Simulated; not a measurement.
Seebeck coefficient (μV/K, mean over directions) of n-type ZrSe₂ (P-3m1) against carrier density, r2SCAN+D4 with spin-orbit coupling, rigid bands. Computed gap 0.56 eV; densities at which minority carriers matter at this gap, or further valleys turn the trend, are left out. Conductivity mass 0.57 mₑ (harmonic mean over directions), N_c = 6.1e19 cm⁻³ at 300 K.

```csv
electron density,300 K,500 K
3e18 cm⁻³,…,-544
1e19 cm⁻³,-367,-440
3e19 cm⁻³,-276,-347
1e20 cm⁻³,-182,-249
3e20 cm⁻³,…,…
1e21 cm⁻³,-60,-93
```

**Question.** Fill in the missing entries.

**Answer.** 
- 3e18 cm⁻³, 300 K: -470
- 3e20 cm⁻³, 300 K: -112
- 3e20 cm⁻³, 500 K: -167

Rigid bands with a gap fixed in temperature, one relaxation time for all states, no polarons or phonon drag, and whether or not such doping can be reached. Geometry: cell and atoms relaxed with r2SCAN+D4.

Formula and space group known from diffraction (Crystallography Open Database), not checked to be the room-temperature form: ZrSe2 (P-3m1).
